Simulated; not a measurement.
Functionals compared on H2O on the 1x1 (100) surface of rock-salt TiC (cut with top plane C + Ti), one in a 2x2 cell, started at the site 'top Ti', in the program (plane waves, PAW). The structure was relaxed with PBE; the other rows are single points on it, each with its references at the same level. Cutoff 420 eV (500 eV for r2SCAN).

Host crystal: rock-salt TiC, a metal or without a clear band gap (PBE).

Set-up: 35 atoms, 6.6 Å thick at the start under the adsorbate (thin: gaps and levels are the slab's own); mesh 5x5x1; 0.1 eV smearing; dipole correction on; 16 atoms held, the rest relaxed; held to the start's symmetry, so lower structures may exist; no spin, no spin-orbit, no U, no dispersion correction. At the end it is bonded to Ti. In PBE it is, or lies within 0.03 eV of, the lowest of the starts that converged. These notes are the PBE run's. Adsorption energies are against H2O(g). A negative adsorption energy means that the adsorbate is more stable on the surface than in its reference.

| functional | adsorption energy (eV) | work function of the top face (eV) | change of the work function (eV) | rough cost of the single point |
|---|---|---|---|---|
| PBE | -0.43 | 4.10 | -0.35 | – |
| RPBE | (withheld) | (withheld) | (withheld) | very roughly 70 core-seconds |
| r2SCAN | -0.57 | 4.12 | -0.40 | around 2.1 core-minutes (rough) |

Task: Complete the blanks.

Result: 
- RPBE, adsorption energy (eV): -0.22
- RPBE, work function of the top face (eV): 3.96
- RPBE, change of the work function (eV): -0.33

The program is an electronic-structure code.
